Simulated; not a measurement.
SiC under load (space group I-4m2), the program with PBE with spin-orbit coupling, rigid bands. Condition of this run: biaxial stress in (001) of 10 GPa (compression positive) (the target of the relaxation). Band gap 1.13 eV, N_c = 9.69e18 cm⁻³ and N_v = 8.35e19 cm⁻³ at 300 K, conductivity masses along z (a = (0.00, 2.13, 2.21) Å; b = (2.13, 0.00, 2.21) Å; c = (2.13, 2.13, 0.00) Å) of 0.244 mₑ (electrons) and 0.720 mₑ (holes). Take k_BT = 0.02585 eV.

Question: What built-in voltage has an abrupt junction with N_A = 1e17 and N_D = 1e18 cm⁻³, all dopants ionised?

Answer: V_bi = E_g/e − (k_BT/e) ln(N_c N_v/(N_A N_D)) = 1.13 − 0.02585 × 9.00 = 0.90 V, for the computed gap.

Question: What thermal injection velocity √(2k_BT/πm) limits a ballistic channel along the direction named?

Answer: 1.09e7 cm/s for electrons and 6.34e6 cm/s for holes, a ratio of √(m_h/m_e) = 1.72, for dilute carriers.

Question: Find the intrinsic carrier density and the intrinsic Fermi level.

Answer: n_i = √(N_c N_v) exp(−E_g/2k_BT) = 2.84e19 × exp(−21.86) = 9.2e9 cm⁻³. The level lies (k_BT/2) ln(N_v/N_c) = 28 meV from mid-gap (positive towards the conduction band). Each 0.1 eV added to the gap lowers n_i by a factor of 6.9.

Rigid bands with the computed gap; masses take one relaxation time for all states. Geometry: cell and atoms relaxed with PBEsol.
